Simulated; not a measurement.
NaF (Fm-3m), the program with PBE, rigid bands. Condition of this run: functional PBE, cell relaxed with it. Band gap 6.09 eV, N_c = 1.07e19 cm⁻³ and N_v = 1.27e21 cm⁻³ at 300 K, conductivity masses of 0.574 mₑ (electrons) and 7.21 mₑ (holes). Take k_BT = 0.02585 eV.

**Question.** What thermal injection velocity √(2k_BT/πm) limits a ballistic channel?

**Answer.** 7.10e6 cm/s for electrons and 2.00e6 cm/s for holes, a ratio of √(m_h/m_e) = 3.54, for dilute carriers.

**Question.** Find the intrinsic carrier density and the intrinsic Fermi level.

**Answer.** n_i = √(N_c N_v) exp(−E_g/2k_BT) = 1.17e20 × exp(−117.79) = 8.2e-32 cm⁻³. The level lies (k_BT/2) ln(N_v/N_c) = 62 meV from mid-gap (positive towards the conduction band). Each 0.1 eV added to the gap lowers n_i by a factor of 6.9.

**Question.** A film of it is 3 nm thick. Estimate the confinement energies in an infinite well.

**Answer.** ħ²π²/(2m t²) = 0.376 eV·nm²/(m/mₑ × t²) gives 72.8 meV for electrons and 5.79 meV for holes, so the gap would widen to about 6.17 eV. Finite barriers and nonparabolic bands lower this, and with several valleys or bands the heaviest mass along the normal sets the lowest level, not this average.

Rigid bands with the computed gap, which PBE puts far too low for NaF, so the real n_i is lower still by many orders of magnitude. Holes in NaF self-trap on the fluorine ions, so the hole velocity and confinement energy describe the rigid bands only, not real hole transport. Masses take one relaxation time for all states. Spin-orbit coupling is left out.
